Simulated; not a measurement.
Consider CsPbCl₃ in the cubic perovskite structure (space group Pm-3m, No. 221; a = 5.736 Å). Axes: x, y, z lie along the cube axes.

Levels (PAW): PBE (420 eV, spin-orbit coupling left out); r2SCAN (500 eV, no spin-orbit coupling).

Its gap is 2.21 eV with PBE and 2.59 eV with r2SCAN.

It is then changed as follows: the symmetric strain tensor [-0.0097 -0.0022 -0.0100; -0.0022 -0.0041 0.0034; -0.0100 0.0034 -0.0155], atoms relaxed at fixed cell.

With PBE the gap becomes 2.06 eV.

Question: If the r2SCAN correction stayed the same, what would the r2SCAN gap be, and what does the r2SCAN run give?

Answer: A rigid correction of +0.38 eV gives 2.44 eV. The r2SCAN run gives 2.42 eV, so the two effects roughly add.

Single points use the geometry relaxed with PBE. With Pb present, leaving out spin-orbit coupling can change the band edges. Stability against distortions was not tested. Many cubic perovskites are stable only at high temperature; tilts and polar distortions were not tested. This is not the structure that CsPbCl3 has at room temperature and ambient pressure.
